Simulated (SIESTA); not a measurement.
Input and output of a self-consistent single point for CoSb3 (Im-3, 16 atoms in the cell) (SIESTA).

Computed with GGA PBE with spin-orbit coupling, numerical atomic orbitals DZP, PseudoDojo PBE fully relativistic norm-conserving potentials (rewritten from UPF to PSML) in SIESTA.

```
CELL_PARAMETERS angstrom
     -4.57186     4.57186     4.57186
      4.57186    -4.57186     4.57186
      4.57186     4.57186    -4.57186
ATOMIC_POSITIONS crystal
  Co 0.00000 0.00000 0.50000
  Co 0.50000 0.50000 0.50000
  Co 0.00000 0.50000 0.00000
  Co 0.50000 0.00000 0.00000
  Sb 0.84126 0.17511 0.33385
  Sb 0.15874 0.82489 0.66615
  Sb 0.84126 0.50741 0.66615
  Sb 0.15874 0.49259 0.33385
  Sb 0.33385 0.84126 0.17511
  Sb 0.66615 0.15874 0.82489
  Sb 0.66615 0.84126 0.50741
  Sb 0.33385 0.15874 0.49259
  Sb 0.17511 0.33385 0.84126
  Sb 0.82489 0.66615 0.15874
  Sb 0.50741 0.66615 0.84126
  Sb 0.49259 0.33385 0.15874
```

Reference input (self-consistent single point, DFT, GGA PBE, numerical atomic orbitals DZP, PseudoDojo PBE standard norm-conserving potentials (rewritten from UPF to PSML)): XC.functional = GGA; XC.authors = PBE; potentials = PseudoDojo PBE standard; PAO.BasisSize = DZP; PAO.EnergyShift = 0.01 Ry; MeshCutoff = 350 Ry; kgrid.MonkhorstPack = 4 4 4; OccupationFunction = FD; ElectronicTemperature = 0.1 eV; MaxSCFIterations = 150; SCF.Mixer.Method = Pulay; SCF.Mixer.Weight = 0.2. This run's input differs from it in these lines:

```diff
@@ -1,2 +1,2 @@
-# files in the folder: Co.psml Sb.psml (PseudoDojo PBE standard)
+# files in the folder: Co.psml Sb.psml (PseudoDojo PBE fully relativistic)
 SystemName  CoSb3
@@ -48,2 +48,21 @@
 ElectronicTemperature        0.1 eV
+Spin                         spin-orbit
+%block DM.InitSpin
+  1 0.00 0.00 0.00
+  2 0.00 0.00 0.00
+  3 0.00 0.00 0.00
+  4 0.00 0.00 0.00
+  5 0.00 0.00 0.00
+  6 0.00 0.00 0.00
+  7 0.00 0.00 0.00
+  8 0.00 0.00 0.00
+  9 0.00 0.00 0.00
+  10 0.00 0.00 0.00
+  11 0.00 0.00 0.00
+  12 0.00 0.00 0.00
+  13 0.00 0.00 0.00
+  14 0.00 0.00 0.00
+  15 0.00 0.00 0.00
+  16 0.00 0.00 0.00
+%endblock DM.InitSpin
```

Output (repeated stretches shortened):

```
        iscf     Eharris(eV)        E_KS(eV)     FreeEng(eV)     dDmax    Ef(eV) dHmax(eV)
   scf:    1   -46142.261387   -46260.897152   -46260.923299  0.899009 -2.502237 27.221289
     spin moment: {S} , |S| = {    0.00000    0.00000   -0.00000 }     0.00000
   scf:    2   -45971.101060   -46238.630944   -46238.835603  0.260929 -4.049820 30.241023
     spin moment: {S} , |S| = {    0.00000   -0.00000    0.00000 }     0.00000
   scf:    3   -46340.335570   -46316.693422   -46316.741843  0.107383 -3.549244  3.309328
     spin moment: {S} , |S| = {    0.00000    0.00000    0.00000 }     0.00000
   [... lines left out ...]
     spin moment: {S} , |S| = {   -0.00000    0.00000    0.00000 }     0.00000
   scf:   12   -46319.058303   -46319.058313   -46319.103240  0.000085 -3.581302  0.000961
     spin moment: {S} , |S| = {   -0.00000    0.00000   -0.00000 }     0.00000
   scf:   13   -46319.058326   -46319.058307   -46319.103241  0.000010 -3.581312  0.000829
     spin moment: {S} , |S| = {    0.00000   -0.00000   -0.00000 }     0.00000
   scf:   14   -46319.058304   -46319.058308   -46319.103241  0.000007 -3.581286  0.000286
     spin moment: {S} , |S| = {   -0.00000    0.00000   -0.00000 }     0.00000
SCF Convergence by DM+H criterion
max |DM_out - DM_in|         :     0.0000073926
max |H_out - H_in|      (eV) :     0.0002856106
SCF cycle converged after 14 iterations

Using DM_out to compute the final energy and forces

siesta: E_KS(eV) =           -46319.0583

siesta: E_KS - E_eggbox =    -46319.0583

siesta: Atomic forces (eV/Ang):
     1    0.000000   -0.000000   -0.000000
     2    0.000000   -0.000000    0.000000
     3    0.000000    0.000000    0.000000
     4   -0.000000   -0.000000    0.000000
     5   -0.183597    0.000244   -0.143705
     6    0.183597   -0.000244    0.143705
     7    0.183412   -0.000003   -0.143636
     8   -0.183412    0.000003    0.143636
     9   -0.143702   -0.183594    0.000239
    10    0.143702    0.183594   -0.000239
    11   -0.143638    0.183414    0.000003
   [... lines left out ...]
siesta: FreeEng =    -46319.103241
   [... lines left out ...]
siesta:     0.003507    0.000181    0.000181
siesta:     0.000181    0.003507    0.000181
siesta:     0.000181    0.000181    0.003507

siesta: Cell volume =        382.242564 Ang**3

siesta: Pressure (static):
siesta:                Solid            Molecule  Units
siesta:          -0.00003819         -0.00005636  Ry/Bohr**3
siesta:          -0.00350665         -0.00517449  eV/Ang**3
siesta:          -5.61827195         -8.29044173  kBar
```

The run converged in 14 iterations. Against the reference run the pressure moves little (-0.59 to -0.56 GPa) and the largest force hardly changes (0.232 to 0.233 eV/Å).

The starting cell comes from a database of computed structures (which also holds hypothetical and non-ambient phases and stackings), without a prior relaxation at this level. Its lattice was rescaled by a random factor within 2.5 % of one. Values carry the incompleteness of an atom-centred basis.

Cost on one core of a shared machine: roughly 8 min.
